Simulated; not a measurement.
A free linear chain of Pt atoms, stretched and compressed along its axis from its relaxed period of 4.700 Å, atoms relaxed at each length. The period is that of the cell, which holds two evenly spaced atoms.

The numbers are results of PBE (plane waves to 420 eV, PAW), not measurements. Mesh 1×1×64. Collinear spin, started with parallel moments, which vanish. It repeats along c; a and b span vacuum. A hypothetical model. It keeps the symmetry and period of its start, so it need not be a minimum against all distortions. Pairing along the axis, which can open a gap, is among the distortions not tried. Values not marked SOC lack spin–orbit coupling. Buckling under compression is shut out by symmetry and the short period. Energies are free energies at a Fermi–Dirac width of 0.02 eV, from the unstrained cell.

```tsv
strain (%)	energy (meV a period)	axial force (nN)
-3.0	[?]	[?]
-1.5	+23	-1.08
0.0	0	0.00
+1.5	+21	+0.90
+3.0	[?]	[?]
```

What belongs in the gaps?


- +3.0, energy (meV a period): +77
- +3.0, axial force (nN): +1.65
- -3.0, energy (meV a period): +98
- -3.0, axial force (nN): -2.37
